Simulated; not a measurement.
An input for (AlN)7/(GaN)7 zinc blende (110) superlattice on SiC (AlN and GaN held in this type, which need not be the stable form):

Input:
```yaml
crystal:
  lattice:
    - [3.097054772, 0.0, 0.0]
    - [0.0, 4.379786024, 0.0]
    - [0.0, 0.0, 22.435944142]
  atoms:
    - { symbol: Al, position: [0.0, -0.002235955, -0.000365716] }
    - { symbol: N, position: [0.5, 0.243717917, 0.000646449] }
    - { symbol: Al, position: [0.5, 0.497079595, 0.069274255] }
    - { symbol: N, position: [0.0, 0.747221705, 0.069001395] }
    - { symbol: Al, position: [0.0, -0.003533257, 0.138659526] }
    - { symbol: N, position: [0.5, 0.247434039, 0.138743359] }
    - { symbol: Al, position: [0.5, 0.49633212, 0.208269771] }
    - { symbol: N, position: [0.0, 0.747468156, 0.208269771] }
    - { symbol: Al, position: [0.0, -0.003533257, 0.277880016] }
    - { symbol: N, position: [0.5, 0.247434039, 0.277796184] }
    - { symbol: Al, position: [0.5, 0.497079595, 0.347265288] }
    - { symbol: N, position: [0.0, 0.747221705, 0.347538148] }
    - { symbol: Al, position: [0.0, -0.002235955, 0.416905259] }
    - { symbol: N, position: [0.5, 0.243717917, 0.415893094] }
    - { symbol: Ga, position: [0.5, 0.497050276, 0.48827656] }
    - { symbol: N, position: [0.0, 0.76155166, 0.48741718] }
    - { symbol: Ga, position: [0.0, -0.002927361, 0.561461702] }
    - { symbol: N, position: [0.5, 0.258514195, 0.561682792] }
    - { symbol: Ga, position: [0.5, 0.497727731, 0.634959038] }
    - { symbol: N, position: [0.0, 0.758412158, 0.634899568] }
    - { symbol: Ga, position: [0.0, -0.002179375, 0.708269771] }
    - { symbol: N, position: [0.5, 0.258353693, 0.708269771] }
    - { symbol: Ga, position: [0.5, 0.497727731, 0.781580505] }
    - { symbol: N, position: [0.0, 0.758412158, 0.781639974] }
    - { symbol: Ga, position: [0.0, -0.002927361, 0.855077841] }
    - { symbol: N, position: [0.5, 0.258514195, 0.854856751] }
    - { symbol: Ga, position: [0.5, 0.497050276, 0.928262982] }
    - { symbol: N, position: [0.0, 0.76155166, 0.929122363] }
basis:
  ecutwfc: 500
  ecutrho_ratio: 4
  xc_grid: 4
kpoints:
  mp_grid: { grid: [8, 6, 1] }
hamiltonian:
  xc: r2scan
  dispersion: none
  pseudopotentials: { kind: paw }
scf:
  n_extra_bands: 16
  occupations: { method: fermi_dirac, width: 0.01 }
  convergence: { dr2_threshold: 0.000000001 }
output:
  eigenstates:
    kpoints:
      - [0, 0, 0]
      - [0, 0, 0.5]
      - [0.5, 0.5, 0]
      - [0.5, 0, 0]
      - [0, 0.5, 0]
    e_range: [-4, 6]
    localisation: true
  eigenvalues: true
```

Method: r2SCAN (plane waves to 500 eV, PAW). Scalar-relativistic, without spin–orbit coupling. Its k-point mesh 8×6×1, Fermi–Dirac width 0.01 eV.

Task: What does the end of the output print (band table and long remarks left out, numbers rounded to eight decimals)?

Result: 
```
SCF converged after 10 iterations
Free energy (F): -35733.321169 eV
Harris-Foulkes:  -35733.321169 eV  (|F-HF|=8.15e-10)
Internal energy: -35733.321169 eV  (E = F + TS)
E sigma→0 (E₀):  -35733.321169 eV
Fermi energy:    10.033101 eV
--- Per-component energies (eV) ---
  E_band       = -76.304813
  E_kinetic    = 2853.791160
  E_local      = -42082.122388  (includes V_loc(G=0)·N_el)
  E_nonlocal   = 3714.471258
  E_hartree    = 20253.185824
  E_xc         = -1544.773968
  E_vxc        = -1840.120290  (∫ρ·V_xc dr)
  E_paw        = -19176.995586  (= ΣΔE_a)
  E_vpaw       = -3328.445219  (= ΣTr[D̂ρ^β])
  E_aug_tail   = -0.000027  (compensation charges beyond the density's cutoff)
  E_vtau       = 99.752262  (kinetic-family band-sum trace: ∫τ·v_τ [+ j·A + Jᵃ·Aᵃ] dr)
  E_ewald      = 254.528708
  E_core_change = -5.406150  (= ΣΔE_core)
  E_smearing   = 0.000000  (= −TS)
  E_closure    = 0.000000  (closes the sum)
  Σ components = -35733.321169   (vs F -35733.321169, Δ=0.00e0)
```

Cost: around 2.6 core-minutes (rough).
